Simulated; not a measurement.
**A computed series for Sn: response to strain**

Start from Sn in the diamond structure (space group Fd-3m, No. 227; a = 6.655 Å; relaxed with 0.1 eV smearing). Axes: x, y, z lie along the cube axes.

Strains are applied to the cell and any free atomic positions relax; under biaxial strain the out-of-plane vector relaxes too; under stress the whole cell relaxes.

The values are results of DFT with PBE, PAW potentials and a 420 eV plane-wave cutoff, scalar-relativistic without spin-orbit coupling, not measurements.

Candidates:
(a) uniaxial strain ε_zz = +3.85 %
(b) uniaxial strain ε_zz = −2.32 %
(c) biaxial strain −2.10 %, plane normal [001], relaxed out of plane
(d) uniaxial stress, 2 GPa tension along x
(e) tensor shear ε_xz = +0.78 %

Notes on the quantities. energy relative to the base: free energy F.

Problem. Order them by energy relative to the base, lowest first.

Solution. (e) tensor shear ε_xz = +0.78 % (+0.7 meV/atom), (b) uniaxial strain ε_zz = −2.32 % (+3.5 meV/atom), (c) biaxial strain −2.10 %, plane normal [001], relaxed out of plane (+6.0 meV/atom), (a) uniaxial strain ε_zz = +3.85 % (+8.8 meV/atom), (d) uniaxial stress, 2 GPa tension along x (+11 meV/atom)

Stability under load was not tested beyond the relaxation.
